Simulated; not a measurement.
Density of states of TiPbO₃ (P4mm) below the valence band maximum, PBEsol with spin-orbit coupling, rigid bands; cell volume 63.6 Å³.

(energy from edge (eV), 10⁻³ states/eV/cell): (0.006, 34.4); (0.031, 65.3); (0.056, 87.8); (0.081, 109); (0.106, 128); (0.131, 146); (0.156, 165); (0.181, 181); (0.206, 199); (0.231, 218); (0.256, 237); (0.281, 256); (0.319, 287); (0.344, 308); (0.369, 330); (0.394, 355); (0.419, 378); (0.444, 403); (0.469, 431); (0.494, 460); (0.519, 492); (0.544, 526); (0.569, 563); (0.594, 641)

Task: What effective density of states at 300 K does this give (∫ g(E) exp(−E/k_BT) dE, both spins, divided by the cell's size)?

Result: 2.3e19 cm⁻³, a density-of-states mass of 0.94 mₑ, valleys and band degeneracy included.

Geometry: cell and atoms relaxed with PBEsol.
